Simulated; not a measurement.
Unnamed-code run on CaMg (Pmm2, 4 atoms in the cell): self-consistent single point.

Method: LDA (PW92), default PAW files made with PBE (plane waves; the unnamed code).

```yaml
crystal:
  lattice:
    - [5.69089, 0.00000, 0.00000]
    - [0.00000, 3.90916, 0.00000]
    - [0.00000, 0.00000, 5.71262]
  atoms:
    - { symbol: Ca, position: [0.75000, 0.50000, 0.75418] }
    - { symbol: Ca, position: [0.25000, 0.50000, 0.25457] }
    - { symbol: Mg, position: [0.75000, 0.00000, 0.24229] }
    - { symbol: Mg, position: [0.25000, 0.00000, 0.75771] }
```

Reference input (self-consistent single point, DFT, LDA (PW92), plane waves, default PAW files made with PBE): basis.ecutwfc = 30.9 Ry; kpoints.mp_grid.grid = 6 9 6; hamiltonian.xc = lda; hamiltonian.pseudopotentials = {kind: paw} (the program's default PAW files); scf.occupations.method = fermi_dirac; scf.occupations.width = 0.0073 Ry. This run's input differs from it in these lines:

Unnamed-code input:
```diff
@@ -14,3 +14,3 @@
 kpoints:
-  mp_grid: { grid: [6, 9, 6] }
+  mp_grid: { grid: [10, 15, 10] }
 hamiltonian:
@@ -19,3 +19,3 @@
 scf:
-  occupations: { method: fermi_dirac, width: 0.0073 Ry }
+  occupations: { method: methfessel_paxton, width: 0.0147 Ry }
 output:
```

The program printed (abridged):

```
SCF iter   1: F=—  HF=-7348.733111 eV  |F-HF|=—  |Δ(HF+E_count)|=         —  Δρ=4.54e-3  dr2=1.03e-2  ethr=1.77e-3  ⟨swp⟩=8.5  Hψ=78152  notcnv=0
all-band conjugate gradients solve this SCF's bands
automatic band count: the SCF goes on with 28 bands, as 24 were too few: the levels above may hold too much charge
preconditioner: auto → Kerker (q_TF=auto, 2.250 Å⁻¹)
   [... lines left out ...]
SCF iter   4: F=—  HF=-7348.726321 eV  |F-HF|=—  |Δ(HF+E_count)|=   1.63e-5  S|Δr|=    0.00e0  Δρ=9.63e-5  dr2=1.68e-5  ethr=9.22e-7  ⟨swp⟩=2.0  Hψ=8815  notcnv=0
SCF iter   5: F=—  HF=-7348.726317 eV  |F-HF|=—  |Δ(HF+E_count)|=   4.32e-6  S|Δr|=    0.00e0  Δρ=1.81e-5  dr2=1.93e-7  ethr=4.19e-8  ⟨swp⟩=2.8  Hψ=13400  notcnv=0
SCF iter   6: F=-7348.726317 eV  HF=-7348.726317 eV  |F-HF|=1.08e-8  |Δ(HF+E_count)|=   2.03e-8  S|Δr|=    0.00e0  Δρ=4.19e-6  dr2=2.12e-8  ethr=2.50e-10  ⟨swp⟩=8.7  Hψ=36467  notcnv=0
SCF 1 converged in 6 iterations: F = -7348.726317 eV  dr2 = 2.12e-8
Stability not checked (fill_not_monotonic)
Free energy (F): -7348.726317 eV
Internal energy: -7348.726271 eV  (E = F + TS)
E sigma→0 (E₀):  -7348.726305 eV
Entropy (-TS):   -0.000045 eV (-0.011 meV/atom)
Fermi energy:    4.957612 eV
--- Forces (eV/Å), atoms counted from 1 ---
  atom   1  Ca     0.00000000     0.00000000    -0.10647327
  atom   2  Ca     0.00000000     0.00000000     0.01404053
  atom   3  Mg     0.00000000     0.00000000     0.09582883
  atom   4  Mg     0.00000000     0.00000000    -0.00339171
--- Stress (GPa, compression-positive) ---
       -2.437031       0.000000       0.000000
        0.000000      -2.131120       0.000000
        0.000000       0.000000      -2.588713
  P = ⅓ Tr σ = -2.3856 GPa (-23.856 kbar)
  The stress holds the Pulay correction. Without it, at fixed plane waves, as pw.x and ABINIT print it: P = -2.3882 GPa
```

The run converged in 6 iterations. Against the reference run the free energy goes up by 14.9 meV/atom, the pressure hardly changes (-2.35 to -2.39 GPa) and the largest force moves little (0.105 to 0.106 eV/Å). Most of the rise in free energy comes from the change of smearing, not from the denser mesh: the entropy term -TS is -27.5 meV/atom in the Fermi-Dirac reference and -0.01 meV/atom here, while the energies extrapolated to zero smearing lie close together (-7348.731 and -7348.726 eV per cell).

The starting cell comes from a database of computed structures (which also holds hypothetical and non-ambient phases and stackings), without a prior relaxation at this level. Its lattice was rescaled by up to half a per cent. One atom was moved a little off its site on purpose. The unnamed code's pressure includes its estimate of the finite-basis (Pulay) stress.

Cost on one core of a shared machine: roughly 2 min.
